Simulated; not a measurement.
Report: BaSnO3 (Pm-3m), uniaxial stress along [110]

Cell and atoms are relaxed with PBEsol to each stress (compression positive); bands and masses by PBEsol with spin-orbit coupling, rigid bands (plane waves, PAW). Strains are changes of length against the unloaded cell.

```
CELL_PARAMETERS angstrom
      4.12190     0.00000     0.00000
      0.00000     4.12190     0.00000
      0.00000     0.00000     4.12190
ATOMIC_POSITIONS crystal
  Ba 0.50000 0.50000 0.50000
  Sn 0.00000 0.00000 0.00000
  O  0.00000 0.50000 0.00000
  O  0.50000 0.00000 0.00000
  O  0.00000 0.00000 0.50000
```

```json
[
 {"stress (GPa)": "-2.00", "strain [110] (%)": "0.85", "strain [1−10] (%)": "-0.21", "strain [00−1] (%)": "-0.19", "gap (eV)": "0.794", "mean mₑ*": "0.166"},
 {"stress (GPa)": "-1.00", "strain [110] (%)": "0.42", "strain [1−10] (%)": "-0.11", "strain [00−1] (%)": "-0.09", "gap (eV)": "0.827", "mean mₑ*": "0.168"},
 {"stress (GPa)": "0", "strain [110] (%)": "0", "strain [1−10] (%)": "0", "strain [00−1] (%)": "0", "gap (eV)": "0.858", "mean mₑ*": "0.170"},
 {"stress (GPa)": "1.00", "strain [110] (%)": "-0.42", "strain [1−10] (%)": "0.11", "strain [00−1] (%)": "0.09", "gap (eV)": "0.883", "mean mₑ*": "0.172"},
 {"stress (GPa)": "2.00", "strain [110] (%)": "-0.83", "strain [1−10] (%)": "0.21", "strain [00−1] (%)": "0.18", "gap (eV)": "0.905", "mean mₑ*": "0.173"}
]
```

[110] is the direction of the load. Masses are conductivity masses at 300 K in electron masses, harmonic means over x, y and z.

**Question.** From the two loads next to zero, find the Young modulus and the ratio of transverse to axial strain, taking [1−10].

**Answer.** Between -1.00 and 1.00 GPa the strain along [110] changes by -0.84 % and that along [1−10] by 0.22 %. The modulus is 2.00/0.0084 = 240 GPa and the ratio of the strains 0.26 (PBEsol, atoms relaxed).

**Question.** How fast does the gap move on either side of zero load?

**Answer.** Under tension, (0.794 − 0.858) eV over -2.00 GPa = 32 meV/GPa, or about -7.5 eV per unit strain; under compression, (0.905 − 0.858) eV over 2.00 GPa = 24 meV/GPa, or about -5.7 eV per unit strain. The two slopes part by 8 meV/GPa: the gap moves faster under tension, and its steps from row to row shrink steadily towards compression. Band edges are resolved to about 0.002 eV, so the bend is more than noise.

Masses are those of dilute carriers in rigid bands with one relaxation time, without polarons. Third decimals of gaps are kept for the arithmetic. Every relaxation keeps the starting phase (space group Cmmm under this load), so a transition, a distortion that breaks the symmetry or fracture can't show.
